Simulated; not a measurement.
Consider the following.

End structure of O on the 1x1 (110) surface of zinc-blende InP (cut with top plane In + P), one in a 2x1 cell, started at the site 'bridge In-P (span 5.2 Å)':

```
CELL_PARAMETERS angstrom
      8.42871     0.00000     0.00000
      0.00000     5.96000     0.00000
      0.00000     0.00000    27.50000
ATOMIC_POSITIONS crystal
  In 0.25000 0.55028 0.36260
  In 0.75000 0.55028 0.36260
  P  0.00000 0.76054 0.33871
  P  0.50000 0.76054 0.33871
  In 0.00000 0.97719 0.42064
  In 0.50000 0.97719 0.42064
  P  0.25000 0.22817 0.42353
  P  0.75000 0.22817 0.42353
  In 0.25240 0.48064 0.50030
  In 0.74845 0.48051 0.50033
  P  0.00039 0.73088 0.49879
  P  0.50044 0.73711 0.50026
  In 0.00067 0.97571 0.57657
  In 0.50070 0.97315 0.58037
  P  0.25102 0.22927 0.57696
  P  0.75025 0.22924 0.57703
  In 0.26169 0.53575 0.64201
  In 0.73986 0.53551 0.64223
  P  0.00084 0.74962 0.65892
  P  0.50068 0.76842 0.66434
  O  0.00114 0.91778 0.70050
```

Set-up: 21 atoms, 8.9 Å thick at the start under the adsorbate (thin: gaps and levels are the slab's own); mesh 3x4x1; 0.01 eV smearing; dipole correction on; 8 atoms held, the rest relaxed; no symmetry held; spin-polarised, no spin-orbit, no U, no dispersion correction. The starting moment vanished. At the end it is bonded to P. In PBE it is, or lies within 0.03 eV of, the lowest of the starts that converged.

A negative adsorption energy means that the adsorbate is more stable on the surface than in its reference.

Give the change of the step from the bottom to the top vacuum level, against the clean slab at the level the program with PBE.

0.77 eV

Estimate the adsorption energy against ½ O2(g) that PBE returns for this input.

-1.70 eV
